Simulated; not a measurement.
# What biaxial strain +1.00 %, plane normal [111], relaxed out of plane does to CsPbCl3

The parent structure is CsPbCl$_{3}$ in the cubic perovskite structure (space group Pm-3m, No. 221; a = 5.736 Å). Axes: x, y, z lie along the cube axes.

The change: tensile biaxial strain of 1.00 % in the plane normal to [111], as in epitaxy on a mismatched substrate; the out-of-plane cell vector and the atoms relax.

Level of theory: PBE (PAW, no SOC). Settings: 6×6×6 k-points, 0.05 eV Fermi–Dirac smearing.

The volume per atom rises by 0.27 Å³ (37.74 Å³ → 38.01 Å³) and the space group changes from Pm-3m (No. 221) to R-3m (No. 166). The energy goes up by 0.6 meV/atom and the pressure (mean of the normal stresses, compression positive) goes from zero to -0.16 GPa. The band gap falls by 0.03 eV, from 2.21 eV to 2.18 eV and the gap character amounts to direct at T. The electron mass comes out as 0.23 mₑ out of plane, 0.34 mₑ in plane (at R) and the valley order (the lowest conduction-band minima on the path, energy above the VBM, named in the base's zone) becomes R along [111] 2.18 eV; M along [110] 2.71 eV; Γ 3.71 eV (base: R along ⟨111⟩ 2.21 eV; Γ 3.67 eV). The out-of-plane strain comes out as -1.27 % and the ratio −ε⊥/ε∥ amounts to 1.27. The mean in-plane stress (compression positive) comes out as -0.2 GPa.

With Pb present, leaving out spin-orbit coupling can change the band edges. Effective masses come from finite differences of ±0.01 Å⁻¹. Stability against distortions was not tested. Many cubic perovskites are stable only at high temperature; tilts and polar distortions were not tested. This is not the structure that CsPbCl3 has at room temperature and ambient pressure. k-point labels follow each cell's own Brillouin zone.
